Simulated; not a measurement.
Consider the following.

```xyz
4
Lattice="3.1826 0.0000 0.0000 -1.5913 2.7562 0.0000 0.0000 0.0000 5.1853" Properties=species:S:1:pos:R:3 pbc="T T T"
Ga     1.5913     0.9187     0.0048
Ga     0.0000     1.8375     2.5974
N      1.5913     0.9187     3.2371
N      0.0000     1.8375     0.6444
```

No spin polarisation.

All numbers come from PBEsol, no SOC. Γ-centred 12×12×7 mesh, Fermi–Dirac width 0.05 eV.

**Question.** Estimate the space group.

**Answer.** P6_3mc (No. 186).

**Question.** Predict the band gap.

**Answer.** 1.88 eV.

**Question.** Estimate the electron mass.

**Answer.** 0.16 mₑ along c, 0.17 mₑ across (at Γ).

Masses are band curvatures over ±0.01 Å⁻¹ around the edge. No phonon test of stability was made. The cell was made from InN by this change: In → Ga.
